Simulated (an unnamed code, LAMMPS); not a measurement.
## Si well of 21 atomic layers along [001] in random Si0.5Ge0.5, interfaces graded over 4 layers

Cell 16.85 × 16.85 × 66.10 Å, Si614Ge250, 864 atoms. Prepared with LAMMPS with Tersoff's 1989 multicomponent potential (SiCGe.tersoff): minimisation of the atomic positions. The cell was held fixed here and under DFT, and is under tension in both (pressure -3.8 GPa with the potential, -1.4 GPa with PBE), so only shifts of atoms inside it are compared.

That structure was relaxed on with PBE, support functions at accuracy medium on the grid of 370 eV run with the unnamed code. Basis: localised support functions (accuracy medium) on a full density matrix. k-points: zone centre alone; occupations: Fermi-Dirac, 0.010 eV; spin polarisation not allowed. Spin-orbit coupling is left out.

Task: What does DFT change in the classical structure?

Result: The energy falls by 0.4 meV an atom over 3 steps; atoms move by 0.013 Å root mean square, 0.03 Å at most.
```
quantity                   classical minimum  after DFT steps
-------------------------  -----------------  ---------------
4-fold atoms (%)                       100.0            100.0
spread of bond angles (°)                1.3              1.4
```
